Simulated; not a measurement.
Input and output of a self-consistent single point for BaPb (Cm, 4 atoms in the cell) (unnamed code).

Computed with PBEsol, default PAW files made with PBE (plane waves; the unnamed code).

The change in words: lattice scaled by 0.98; kpoints.mp_grid.grid: 5 5 5 → 4 4 4; scf.occupations.width: 0.0073 Ry → 0.0037 Ry. Reference geometry:
```yaml
crystal:
  lattice:
    - [2.70207, -6.41329, 0.00000]
    - [2.70207, 6.41329, 0.00000]
    - [0.00000, 0.00000, 4.90936]
  atoms:
    - { symbol: Ba, position: [0.86697, 0.13303, 0.76018] }
    - { symbol: Ba, position: [0.13303, 0.86697, 0.25000] }
    - { symbol: Pb, position: [0.57703, 0.42297, 0.75000] }
    - { symbol: Pb, position: [0.42297, 0.57703, 0.25000] }
```

Reference input (self-consistent single point, DFT, PBEsol, plane waves, default PAW files made with PBE): basis.ecutwfc = 30.9 Ry; kpoints.mp_grid.grid = 5 5 5; hamiltonian.xc = pbesol; hamiltonian.pseudopotentials = {kind: paw} (the program's default PAW files); scf.occupations.method = fermi_dirac; scf.occupations.width = 0.0073 Ry. This run's input differs from it in these lines:

Unnamed-code input:
```diff
@@ -3,5 +3,5 @@
   lattice:
-    - [2.702067, -6.413292, 0.000000]
-    - [2.702067, 6.413292, 0.000000]
-    - [0.000000, 0.000000, 4.909364]
+    - [2.648026, -6.285026, 0.000000]
+    - [2.648026, 6.285026, 0.000000]
+    - [0.000000, 0.000000, 4.811177]
   atoms:
@@ -14,3 +14,3 @@
 kpoints:
-  mp_grid: { grid: [5, 5, 5] }
+  mp_grid: { grid: [4, 4, 4] }
 hamiltonian:
@@ -19,3 +19,3 @@
 scf:
-  occupations: { method: fermi_dirac, width: 0.0073 Ry }
+  occupations: { method: fermi_dirac, width: 0.0037 Ry }
 output:
```

Output, abridged:

```
SCF iter   1: F=—  HF=-35237.599219 eV  |F-HF|=—  |Δ(HF+E_count)|=         —  Δρ=1.90e-3  dr2=1.25e-2  ethr=1.77e-3  ⟨swp⟩=10.3  Hψ=4117  notcnv=0
all-band conjugate gradients solve this SCF's bands
preconditioner: auto → Resta (q_TF=auto, 2.232 Å⁻¹)
SCF iter   2: F=—  HF=-35237.593220 eV  |F-HF|=—  |Δ(HF+E_count)|=   6.00e-3  Δρ=1.02e-3  dr2=2.63e-3  ethr=2.61e-5  ⟨swp⟩=2.5  Hψ=1449  notcnv=0
SCF iter   3: F=—  HF=-35237.592894 eV  |F-HF|=—  |Δ(HF+E_count)|=   3.26e-4  Δρ=3.07e-4  dr2=2.05e-4  ethr=5.49e-6  ⟨swp⟩=2.0  Hψ=1224  notcnv=0
SCF iter   4: F=—  HF=-35237.592861 eV  |F-HF|=—  |Δ(HF+E_count)|=   3.33e-5  Δρ=1.15e-4  dr2=2.46e-5  ethr=4.26e-7  ⟨swp⟩=2.0  Hψ=1222  notcnv=0
SCF iter   5: F=—  HF=-35237.592890 eV  |F-HF|=—  |Δ(HF+E_count)|=   2.88e-5  Δρ=2.95e-5  dr2=1.64e-6  ethr=5.12e-8  ⟨swp⟩=2.9  Hψ=1343  notcnv=0
SCF iter   6: F=-35237.592890 eV  HF=-35237.592890 eV  |F-HF|=4.15e-8  |Δ(HF+E_count)|=   5.31e-8  Δρ=6.73e-6  dr2=8.84e-8  ethr=2.08e-10  ⟨swp⟩=6.2  Hψ=3931  notcnv=0
SCF 1 converged in 6 iterations: F = -35237.592890 eV  dr2 = 8.84e-8
Free energy (F): -35237.592890 eV
Internal energy: -35237.581693 eV  (E = F + TS)
E sigma→0 (E₀):  -35237.587291 eV
Entropy (-TS):   -0.011197 eV (-2.799 meV/atom)
Fermi energy:    8.622799 eV
--- Forces (eV/Å), atoms counted from 1 ---
  atom   1  Ba     0.00000000    -0.03491957    -0.10096288
  atom   2  Ba     0.00000000     0.03676802     0.02414866
  atom   3  Pb     0.00000000    -0.00849684     0.00119695
  atom   4  Pb     0.00000000     0.00665854     0.07558661
--- Stress (GPa, compression-positive) ---
       -0.141877       0.000000       0.000000
        0.000000      -0.082535      -0.066050
        0.000000      -0.066050       0.631033
  P = ⅓ Tr σ = 0.1355 GPa (1.355 kbar)
  The stress holds the Pulay correction. Without it, at fixed plane waves, as pw.x and ABINIT print it: P = 0.1282 GPa
```

The run converged in 6 iterations. Against the reference run the free energy goes down by 2.2 meV/atom, the pressure goes from -1.49 to 0.14 GPa and the largest force goes from 0.096 to 0.107 eV/Å. These differences mix the compression with the changes of mesh and smearing. The entropy term (-TS) goes from -13.8 to -2.8 meV/atom, mostly through the narrower smearing, so the change in free energy isn't that of the compression alone.

The starting cell comes from a database of computed structures (which also holds hypothetical and non-ambient phases and stackings), without a prior relaxation at this level. Its lattice was rescaled by up to half a per cent. One atom was moved a little off its site on purpose. For this run, on top of that: lattice scaled by 0.98. The unnamed code's pressure includes its estimate of the finite-basis (Pulay) stress.
